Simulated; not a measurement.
Wurtzite ZnTe (metastable phase) was calculated with PBEsol-D3(BJ) (PAW).

Settings: plane-wave cutoff 520 eV, 12×12×6 k mesh (along the axes of the cell as run), Fermi–Dirac smearing 0.01 eV, scalar-relativistic PAW data made under PBE.

On both sides of the equilibrium volume: at 26.346 Å³/atom the pressure is 1.16 GPa and the direct gap at Γ 1.549 eV; at 27.422 Å³/atom they are -1.05 GPa and 1.355 eV. The fitted bulk modulus is 55.2 GPa.

### Question
Work out the volume deformation potential of this gap and its pressure coefficient, in two ways.

### Answer
a_V = dE_g/d ln V = (1.355 − 1.549)/ln(27.422/26.346) = -4.85 eV. Since dP = −B d ln V, dE_g/dP = −a_V/B = 88 meV/GPa. Straight from the pressures: (1.549 − 1.355)/(1.16 − (-1.05)) = 88 meV/GPa. At this level and over this range the gap at Γ widens under pressure.

Spin–orbit coupling is not included; with these elements it can move the gap by several tenths of an eV or more.

Note: the bulk modulus comes from volumes at which shape and atoms were relaxed.
